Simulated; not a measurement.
How the equilibrium lattice constant a of rock-salt CdS (model structure) moves with the method

No measured value is used here.

```csv
level (code),value (Å)
LDA,5.339
PBE,5.495
PBEsol,…
PBE-D3(BJ),5.421
PBE-D4,5.424
rVV10,…
r²SCAN,5.454
```

Fill in the missing entries.


- PBEsol, value (Å): 5.397
- rVV10, value (Å): 5.524

The program's density-functional and Hartree–Fock values are scalar-relativistic unless marked +SOC, with PAW data made under PBE.

A model structure was made by putting elements into a prototype or built by hand; it is no filed structure, need not be a known phase, and can be a saddle point held by its symmetry.
